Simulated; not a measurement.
Cubic perovskite KZnF3 was calculated with LDA (plane waves, PAW).

Numerical settings: plane-wave cutoff 520 eV, 8×8×8 k mesh, Fermi–Dirac smearing 0.01 eV, scalar-relativistic PAW data made under PBE.

Response to compression and expansion:

```csv
V (Å³/atom),P (GPa),direct gap at Γ (eV),smallest gap on the k mesh (eV)
11.789,6.87,6.496,3.982
12.040,4.32,6.295,3.917
12.291,2.04,6.103,3.855
12.542,0.02,5.920,3.795
12.793,-1.79,5.744,3.739
13.044,-3.40,5.575,3.684
13.294,-4.84,5.413,3.631
```

The fundamental gap (3.79 eV at the equilibrium volume, with added k points) lies elsewhere than Γ–Γ.

Note: each volume is a single-point run on the ideal cubic cell, so distortions that lower the symmetry were not tested.
